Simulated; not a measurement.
Start of a relaxation of fcc Ir (1 1 0) on zinc-blende GaAs (1 1 0) (film strained to the substrate, faces as cut), prepared with a machine-learned potential:

```yaml
crystal:
  lattice:
    - [4.06279, 0.00000, 0.02220]
    - [4.06279, 5.74566, -0.00089]
    - [-0.51935, -1.07620, 26.64865]
  atoms:
    - { symbol: As, position: [0.84213, 0.09373, 0.01235] }
    - { symbol: As, position: [0.53809, 0.72852, 0.09781] }
    - { symbol: As, position: [0.51463, 0.26085, 0.17633] }
    - { symbol: As, position: [0.50464, 0.78347, 0.25338] }
    - { symbol: As, position: [0.50113, 0.29858, 0.33212] }
    - { symbol: As, position: [0.49026, 0.80897, 0.40916] }
    - { symbol: As, position: [0.49119, 0.30824, 0.48800] }
    - { symbol: As, position: [0.66794, 0.73830, 0.57261] }
    - { symbol: Ga, position: [0.77717, 0.98843, 0.10328] }
    - { symbol: Ga, position: [0.51373, 0.57635, 0.00800] }
    - { symbol: Ga, position: [0.74661, 0.03851, 0.25511] }
    - { symbol: Ga, position: [0.75660, 0.51611, 0.17683] }
    - { symbol: Ga, position: [0.73153, 0.06480, 0.40932] }
    - { symbol: Ga, position: [0.74319, 0.55374, 0.33035] }
    - { symbol: Ga, position: [0.35999, 0.21131, 0.57659] }
    - { symbol: Ga, position: [0.73079, 0.56709, 0.48267] }
    - { symbol: Ir, position: [0.84087, 0.73932, 0.66555] }
    - { symbol: Ir, position: [0.30141, 0.25651, 0.67338] }
    - { symbol: Ir, position: [0.05807, 0.00286, 0.62222] }
    - { symbol: Ir, position: [0.59229, 0.47049, 0.61826] }
    - { symbol: Ir, position: [0.31549, 0.24654, 0.77011] }
    - { symbol: Ir, position: [0.81628, 0.75602, 0.76676] }
    - { symbol: Ir, position: [0.55012, 0.51679, 0.71666] }
    - { symbol: Ir, position: [0.06694, 0.99395, 0.72017] }
    - { symbol: Ir, position: [0.76889, 0.78887, 0.86432] }
    - { symbol: Ir, position: [0.30457, 0.27380, 0.86936] }
    - { symbol: Ir, position: [0.03103, 0.03548, 0.81917] }
    - { symbol: Ir, position: [0.56290, 0.51123, 0.81405] }
    - { symbol: Ir, position: [0.22688, 0.33928, 0.96669] }
    - { symbol: Ir, position: [0.78364, 0.80752, 0.96370] }
    - { symbol: Ir, position: [0.50131, 0.56492, 0.91094] }
    - { symbol: Ir, position: [0.03639, 0.05355, 0.91960] }
```

Level of theory: PBE (plane waves to 420 eV, PAW). Scalar-relativistic, without spin–orbit coupling; the runs are not spin-polarised. Its k-point mesh 9×6×1, Fermi–Dirac width 0.05 eV.

Held fixed: cell quantities a, b, gamma; free forces relaxed under 0.04 eV/Å.

What does it relax into, and how much energy is released?

The energy falls by 0.816 eV, and the end has space group P1.

```yaml
crystal:
  lattice:
    - [4.06254, 0.00020, 0.05038]
    - [4.06284, 5.74562, -0.00642]
    - [-0.33395, -1.23294, 26.53605]
  atoms:
    - { symbol: As, position: [0.91943, 0.09124, 0.01564] }
    - { symbol: As, position: [0.53931, 0.68602, 0.10395] }
    - { symbol: As, position: [0.50069, 0.20747, 0.17645] }
    - { symbol: As, position: [0.48490, 0.72723, 0.25485] }
    - { symbol: As, position: [0.46551, 0.24670, 0.32998] }
    - { symbol: As, position: [0.44024, 0.76831, 0.40804] }
    - { symbol: As, position: [0.43915, 0.28390, 0.48137] }
    - { symbol: As, position: [0.75536, 0.73501, 0.56896] }
    - { symbol: Ga, position: [0.79834, 0.93118, 0.10047] }
    - { symbol: Ga, position: [0.59510, 0.55852, 0.01439] }
    - { symbol: Ga, position: [0.73623, 0.97598, 0.25318] }
    - { symbol: Ga, position: [0.75416, 0.45280, 0.17940] }
    - { symbol: Ga, position: [0.69524, 0.01235, 0.40562] }
    - { symbol: Ga, position: [0.71606, 0.49629, 0.33148] }
    - { symbol: Ga, position: [0.44452, 0.20196, 0.57115] }
    - { symbol: Ga, position: [0.69674, 0.53142, 0.48364] }
    - { symbol: Ir, position: [0.83387, 0.77444, 0.66710] }
    - { symbol: Ir, position: [0.31867, 0.28253, 0.66763] }
    - { symbol: Ir, position: [0.10218, 0.02715, 0.61759] }
    - { symbol: Ir, position: [0.57596, 0.51363, 0.61679] }
    - { symbol: Ir, position: [0.30149, 0.30484, 0.76802] }
    - { symbol: Ir, position: [0.80066, 0.80450, 0.76822] }
    - { symbol: Ir, position: [0.55681, 0.54028, 0.71759] }
    - { symbol: Ir, position: [0.06464, 0.03704, 0.71755] }
    - { symbol: Ir, position: [0.77046, 0.82829, 0.86864] }
    - { symbol: Ir, position: [0.27513, 0.32621, 0.86805] }
    - { symbol: Ir, position: [0.03689, 0.06852, 0.81736] }
    - { symbol: Ir, position: [0.53777, 0.56752, 0.81746] }
    - { symbol: Ir, position: [0.27238, 0.36617, 0.96843] }
    - { symbol: Ir, position: [0.71325, 0.86142, 0.97025] }
    - { symbol: Ir, position: [0.50804, 0.59663, 0.91787] }
    - { symbol: Ir, position: [0.01748, 0.08860, 0.91773] }
```
